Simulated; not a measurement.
Strongest site found for several adsorbates on rock-salt TiC (100) (C + Ti on top).

Host crystal: rock-salt TiC, a metal or without a clear band gap (PBE).

Method: PBE (plane waves to 420 eV, PAW).

Counted are starts at which the adsorbate stayed whole and on top. Thin slabs; no dispersion, zero-point or thermal terms; negative values mean more stable than the clean slab and the listed reference. For metal atoms the reference is the bulk metal, so a positive value doesn't mean that a free atom wouldn't bind. NH2 stands upright on C with both mirror planes kept; a tilted one may bind more strongly.

| adsorbate, area an adsorbate | reference | bonded to | E_ads (eV) | shortest bond to the host (Å) |
|---|---|---|---|---|
| H2O, 38 Å² | H2O(g) | Ti | -0.43 | 2.37 |
| Pt, 38 Å² | an atom of fcc Pt | C + 4 Ti | 1.06 | 1.92 |
| Ni, 38 Å² | an atom of fcc Ni, ferromagnetic | C + 4 Ti | 1.43 | 1.76 |
| SiH3, 38 Å² | SiH4(g) − ½ H2(g) | C + 2 Ti | -1.12 | 1.84 |
| Ru, 38 Å² | an atom of hcp Ru | 2 C + 2 Ti | 2.41 | ? |
| W, 38 Å² | an atom of bcc W | 2 C + 2 Ti | 3.45 | 1.95 |
| NH2, 38 Å² | NH3(g) − ½ H2(g) | C | 0.81 | 1.44 |
| Ag, 38 Å² | an atom of fcc Ag | C + 4 Ti | 1.16 | 2.12 |
| CO, 38 Å² | CO(g) | C | ? | ? |

Fill in the missing entries.


- Ru, 38 Å², shortest bond to the host (Å): 2.04
- CO, 38 Å², E_ads (eV): -1.36
- CO, 38 Å², shortest bond to the host (Å): 1.32
